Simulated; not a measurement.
## Monolayer 1H MoTe2

Calculation: PBE (plane waves to 420 eV, PAW).

Slab: 3 atoms; k 12x12x1, smearing 0.025 eV, dipole-corrected; all atoms relaxed; held to the start's symmetry, so lower structures may exist; no spin, no spin-orbit, no U.

```
Quantity                                                                          Value
-----------------------------------------------  --------------------------------------
gap of the slab on its k-mesh                                                   1.08 eV
highest filled level below the top vacuum level                                 4.87 eV
energy released by relaxation                                                  0.000 eV
cost                                             about 18 core-seconds (a rough figure)
```
